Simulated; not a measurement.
**Stacking variants in SnO**

The parent structure is SnO in the litharge type structure (space group P4/nmm, No. 129; a = 3.770 Å, c = 4.560 Å; layered, stacked along the Cartesian z axis).

Each stacking is fully relaxed; shifts [u, v] are in units of the layer's in-plane vectors (at 120° in hexagonal layers), while a₁, a₂ are such vectors taken at 60°.

Levels (PAW): PBEsol-D3(BJ) (420 eV, no spin-orbit coupling); r2SCAN (500 eV, no SOC); PBEsol+SOC (420 eV, noncollinear with spin-orbit coupling); HSE06 (420 eV, no SOC).

Band gaps by level, all at the geometries relaxed with PBEsol-D3(BJ):

```json
[
 {"case": "base", "PBEsol-D3(BJ)": "zero", "r2SCAN": "zero", "PBEsol+SOC": "zero", "HSE06": "–"},
 {"case": "one layer a cell, next layer shifted by [1/2, 0], start Cmcm", "PBEsol-D3(BJ)": "0.47 eV", "r2SCAN": "0.62 eV", "PBEsol+SOC": "0.48 eV", "HSE06": "0.97 eV"},
 {"case": "one layer a cell, next layer shifted by [0, 0], start P4/nmm", "PBEsol-D3(BJ)": "zero", "r2SCAN": "zero", "PBEsol+SOC": "zero", "HSE06": "–"},
 {"case": "one layer a cell, next layer shifted by [1/2, 1/2], start I4/mmm", "PBEsol-D3(BJ)": "1.96 eV", "r2SCAN": "2.21 eV", "PBEsol+SOC": "–", "HSE06": "2.72 eV"}
]
```

Single points use the geometry relaxed with PBEsol-D3(BJ). HSE06 gaps are upper bounds (no full band path). The spin-orbit shifts are approximate. Stability against distortions to lower symmetry was not tested. The runs without spin-orbit coupling are not spin-polarised. No dispersion term is included in some or all runs, though the crystal is layered or molecular. Whether a small gap is open or closed can change with the level of theory.
